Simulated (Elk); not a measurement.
## Convergence study of the k-point mesh for HRh (Fm-3m, 2 atoms in the cell)

```
HRh
1.0
    0.00000     2.02254     2.02254
    2.02254     0.00000     2.02254
    2.02254     2.02254     0.00000
H Rh
1 1
Cartesian
  2.02254   2.02254   2.02254
  0.00000   0.00000   0.00000
```
Moments meant for the start (each program seeds them in its own way; μB, in the order of the atoms H Rh): 0.0 1.0.

Level of theory: LDA (PW92), all-electron FP-LAPW, Elk's shipped species files, LAPW+lo basis in Elk.

Base settings: xctype = 3; spinpol = true; rgkmax = 7.5; stype = 3; swidth = 0.00367493 Ha; ngridk = 6 6 6; reducebf = 0.7; gmaxvr = 14 1/bohr; nxoapwlo = 1; rmtscf = 0.89.

Only quantities that move along the ladder and can be compared are tabulated.

The magnetic state is not the same in all runs (site moments differ, or a search went on to a lower state), so steps between rows are not convergence errors alone.

The starting cell comes from a database of computed structures (which also holds hypothetical and non-ambient phases and stackings), without a prior relaxation at this level. Its lattice was rescaled by up to half a per cent. The starting moments vanished on the 4 4 4 mesh and on all meshes from 6 6 6 up; the runs at 2 2 2, 3 3 3 and 5 5 5 kept a net moment, which the finer meshes do not bear out. Values depend on the basis (sphere radii, cutoffs, local orbitals), which need not be converged. Without a gap the base mesh of 6 6 6 is coarse (it stands for a supercell whose shortest vector is 17 Å).

| ngridk | free energy less the last step's (meV/atom) | net moment (μB/atom) |
|---|---|---|
| 2 2 2 | 987.71 | 0.661 |
| 3 3 3 | 152.34 | 0.550 |
| 4 4 4 | -54.61 | 0.000 |
| 5 5 5 | 76.37 | 0.488 |
| 6 6 6 | -33.90 | 0.000 |
| 7 7 7 | 15.44 | 0.001 |
| 8 8 8 | -1.16 | 0.000 |
| 9 9 9 | -4.13 | 0.000 |
| 11 11 11 | -2.90 | 0.000 |
| 13 13 13 | 0.41 | 0.000 |
| 16 16 16 | -0.11 | 0.000 |
| 20 20 20 | 0.53 | 0.000 |
| 22 22 22 | 0.00 | 0.000 |

Coarsest ngridk that holds the net moment within 0.05 μB/atom of the last step, with all finer ones: 6 6 6; the step before is off by 0.49 μB/atom.

Coarsest ngridk that holds the free energy within 5 meV/atom of the last step, with all finer ones: 8 8 8; the step before is off by 15 meV/atom.
